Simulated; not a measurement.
Unnamed-code run on ScCuO2 (R3m, 4 atoms in the cell): self-consistent single point.

Method: LDA (PW92), default PAW files made with PBE (plane waves; the unnamed code).

The change in words: 1 x 1 x 1 supercell, one Sc atom moved by 0.02 angstrom along z. Reference geometry:
```
ScCuO2
1.0
    1.61966     0.93511     5.71802
   -1.61966     0.93511     5.71802
    0.00000    -1.87023     5.71802
Sc Cu O
1 1 2
Direct
  0.50000   0.50000   0.50000
  0.00000   0.00000   0.00000
  0.89317   0.89317   0.89317
  0.10683   0.10683   0.10683
```

Reference input (self-consistent single point, DFT, LDA (PW92), plane waves, default PAW files made with PBE): basis.ecutwfc = 420 eV; kpoints.mp_grid.grid = 9 9 9; hamiltonian.xc = lda; hamiltonian.pseudopotentials = {kind: paw} (the program's default PAW files); scf.occupations.method = fermi_dirac; scf.occupations.width = 0.01 eV. This run's input differs from it in these lines:

```diff
@@ -6,3 +6,3 @@
   atoms:
-    - { symbol: Sc, position_ang: [0.00000000, 0.00000000, 8.57703750] }
+    - { symbol: Sc, position_ang: [0.00000000, -0.00000000, 8.59703915] }
     - { symbol: Cu, position_ang: [0.00000000, 0.00000000, 0.00000000] }
```

Output (repeated stretches shortened):

```
SCF iter   1: F=—  HF=-9759.901405 eV  |F-HF|=—  |Δ(HF+E_count)|=         —  Δρ=1.99e-2  dr2=1.59e-1  ethr=1.77e-3  ⟨swp⟩=5.3  Hψ=8036  notcnv=0
all-band conjugate gradients solve this SCF's bands
preconditioner: auto → none
SCF iter   2: F=—  HF=-9759.906333 eV  |F-HF|=—  |Δ(HF+E_count)|=   4.93e-3  Δρ=2.16e-2  dr2=1.82e-1  ethr=3.78e-4  ⟨swp⟩=2.2  Hψ=4352  notcnv=0  defer=85
   [... lines left out ...]
SCF iter   5: F=—  HF=-9759.863921 eV  |F-HF|=—  |Δ(HF+E_count)|=   2.14e-4  Δρ=7.54e-4  dr2=1.04e-4  ethr=1.98e-6  ⟨swp⟩=2.0  Hψ=3409  notcnv=0  defer=85
SCF iter   6: F=—  HF=-9759.863897 eV  |F-HF|=—  |Δ(HF+E_count)|=   2.39e-5  Δρ=2.07e-4  dr2=8.42e-6  ethr=2.47e-7  ⟨swp⟩=2.1  Hψ=3803  notcnv=0  defer=85
SCF iter   7: F=—  HF=-9759.863888 eV  |F-HF|=—  |Δ(HF+E_count)|=   8.58e-6  Δρ=6.58e-5  dr2=2.31e-6  ethr=2.00e-8  ⟨swp⟩=2.0  Hψ=3525  notcnv=0  defer=85
SCF iter   8: F=-9759.863888 eV  HF=-9759.863888 eV  |F-HF|=7.49e-8  |Δ(HF+E_count)|=   4.53e-7  Δρ=1.76e-5  dr2=9.79e-8  ethr=2.38e-10  ⟨swp⟩=6.3  Hψ=10035  notcnv=0
SCF 1 converged in 8 iterations: F = -9759.863888 eV  dr2 = 9.79e-8
Free energy (F): -9759.863888 eV
Internal energy: -9759.863888 eV  (E = F + TS)
E sigma→0 (E₀):  -9759.863888 eV
Fermi energy:    9.874376 eV
--- Forces (eV/Å), atoms counted from 1 ---
  atom   1  Sc     0.00000000     0.00000000    -0.26276954
  atom   2  Cu     0.00000000    -0.00000000     0.06845269
  atom   3  O     -0.00000000    -0.00000000     0.12146200
  atom   4  O     -0.00000000     0.00000000     0.07294393
--- Stress (GPa, compression-positive) ---
       -8.458611       0.000000      -0.000000
        0.000000      -8.458611       0.000000
       -0.000000       0.000000     -13.435167
  P = ⅓ Tr σ = -10.1175 GPa (-101.175 kbar)
  The stress holds the Pulay correction. Without it, at fixed plane waves, as pw.x and ABINIT print it: P = -10.7592 GPa
```

The run converged in 8 iterations. Against the reference run the free energy hardly moves (within 1 meV/atom), the pressure moves little (-10.13 to -10.12 GPa), the largest force goes from 0.023 to 0.263 eV/Å and the gap on the mesh moves little (2.258 to 2.260 eV).

The starting cell comes from a database of computed structures (which also holds hypothetical and non-ambient phases and stackings), without a prior relaxation at this level. Its lattice was rescaled by up to half a per cent. For this run, on top of that: 1 x 1 x 1 supercell, one Sc atom moved by 0.02 angstrom along z. With a pressure of about -10 GPa the cell is away from its equilibrium volume at this level. The unnamed code's pressure includes its estimate of the finite-basis (Pulay) stress. Without the estimate this run gives -10.76 GPa.

Keys are those of the unnamed code.
